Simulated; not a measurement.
Energy from pressure between two volumes: Zr (P-3m1, 2 atoms in the cell)

```yaml
crystal:
  lattice:
    - [1.62308, -2.81125, 0.00000]
    - [1.62308, 2.81125, 0.00000]
    - [0.00000, 0.00000, 5.17575]
  atoms:
    - { symbol: Zr, position: [0.33333, 0.66667, 0.25966] }
    - { symbol: Zr, position: [0.66667, 0.33333, 0.75000] }
```

Method: PBE, PAW files (plane waves).

Settings: basis.ecutwfc = 1010 eV; kpoints.mp_grid.grid = 12 12 7; hamiltonian.xc = pbe; hamiltonian.pseudopotentials = {kind: paw} (the program's default PAW files); scf.occupations.method = gaussian; scf.occupations.width = 0.1 eV. This cutoff ends a ladder whose last two steps agree within 1 meV/atom.

The second cell is the first with its lattice scaled by 0.98, at the same fractional positions.

The starting cell has typed, rounded lattice constants, without a prior relaxation at this level. Its lattice was rescaled by up to half a per cent. One atom was moved a little off its site on purpose. The program's pressure includes its estimate of the finite-basis (Pulay) stress.

| cell | volume (Å³/atom) | pressure (GPa) | F less the first cell's (meV/atom) |
|---|---|---|---|
| first | 23.6163 | -0.73 | 0.00 |
| second | 22.2274 | 5.38 | ? |

Task: Estimate the energy of the second cell from the pressures, and the bulk modulus between the two volumes.

Result: With P = −dF/dV, the trapezoid gives ΔF ≈ −(P₁ + P₂)/2 · ΔV = −(2.325 GPa) · (-1.3889 Å³) = 20.16 meV/atom (1 eV/Å³ = 160.22 GPa). The modulus at fixed fractional positions is B = −ΔP/Δln V = 101 GPa, a mean over the interval. P(V) is curved, so the trapezoid lies high by about |ΔV|³·B·(1 + B′)/(12·V̄²) = 1.34 meV/atom for an assumed B′ = 4, which leaves 18.82 meV/atom. The runs gave 19.00 meV/atom, a miss of 0.18 meV/atom. Cases were kept where this miss is small, so the page shows the method and is no test of it.

Left out of this page: 15 runs of the series outside the window shown, repeating another row's setting, or not comparable.

Keys are those of the program.
